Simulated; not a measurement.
Rock-salt LaN was calculated with PBEsol (PAW).

Numerical settings: plane-wave cutoff 520 eV, 12×12×12 k mesh, Fermi–Dirac smearing 0.01 eV, scalar-relativistic PAW data made under PBE.

Cell (relaxed at this level):

```cif
data_LaN
_chemical_formula_sum 'La1 N1'
_space_group_name_H-M_alt 'P 1'
_space_group_IT_number 1
_cell_length_a 3.71378
_cell_length_b 3.71378
_cell_length_c 3.71378
_cell_angle_alpha 60.000
_cell_angle_beta 60.000
_cell_angle_gamma 60.000
loop_
_space_group_symop_operation_xyz
  'x, y, z'
loop_
_atom_site_label
_atom_site_type_symbol
_atom_site_fract_x
_atom_site_fract_y
_atom_site_fract_z
_atom_site_occupancy
La1 La 0.00000 0.00000 0.00000 1
N1 N 0.50000 0.50000 0.50000 1
```

Problem. Give the computed bulk modulus.

Solution. 
- bulk modulus: 131 GPa

The run finds no gap.

Spin–orbit coupling is not included; it can open a gap where bands touch, and shift volumes and moduli.

The computed numbers hold no vibrational or temperature effects.

The program is a first-principles code.
